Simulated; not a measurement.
## Competing hops of interstitial O in fcc Ag, neutral cell

Defect migration in fcc Ag: interstitial O, neutral cell. These are PBE, PAW (plane waves to 420 eV) values and carry that method's errors.

Settings: 32 host sites, the relaxed PBE lattice, a 3×3×3 k-point mesh shifted by half a step, smearing 0.10 eV, spin-restricted, no image-charge correction. Static, classical nuclei. Sites that were not tried may lie lower.

Barriers: single points on a 4×4×4 k-point mesh shifted by half a step at the bands' geometries (they differ from the bands' own by up to 0.05 eV, and are uncertain by about as much).

```json
[
 {"Route": "one O atom jumps by itself", "Start site over the lowest site run (eV)": "0.00", "Hop (Å)": "1.80", "Forward barrier (eV)": "0.36", "Backward barrier (eV)": "0.15", "Neighbours at the start": "6 Ag at 2.27 Å", "Neighbours at the saddle": "3 Ag at 2.10, Ag at 2.51 Å", "Saddle order": "not checked, on a symmetry element", "Forward, on the band's own sampling (eV)": "0.32"},
 {"Route": "one O atom jumps, its Ag neighbours relaxing", "Start site over the lowest site run (eV)": "0.21", "Hop (Å)": "2.07", "Forward barrier (eV)": "0.44", "Backward barrier (eV)": "0.44", "Neighbours at the start": "4 Ag at 2.11 Å", "Neighbours at the saddle": "2 Ag at 2.03, 2 Ag at 2.49, 2 Ag at 2.52 Å", "Saddle order": "not checked, on a symmetry element", "Forward, on the band's own sampling (eV)": "0.46"},
 {"Route": "one O atom jumps by itself", "Start site over the lowest site run (eV)": "0.00", "Hop (Å)": "2.91", "Forward barrier (eV)": "0.65", "Backward barrier (eV)": "0.65", "Neighbours at the start": "6 Ag at 2.27 Å", "Neighbours at the saddle": "2 Ag at 2.03, 2 Ag at 2.49, 2 Ag at 2.52 Å", "Saddle order": "not checked, on a symmetry element", "Forward, on the band's own sampling (eV)": "0.60"}
]
```

Paths come from climbing-image nudged elastic band runs. Of the routes that converged and passed our checks, the lowest saddle point lies 0.36 eV above the lowest of the sites run (one O atom jumps by itself); other sites, such as split forms, and other routes may lie lower. A band can be held on a symmetry element, so unchecked saddle points there may be too high. This is so for the second and third routes: both peak at the same point, midway between two neighbouring Ag atoms, from which the energy falls along two perpendicular paths. It is thus no true (first-order) saddle point, and O can make both moves by successive hops of the first route instead.

The whole set of runs took about 6 core-hours (a rough figure).
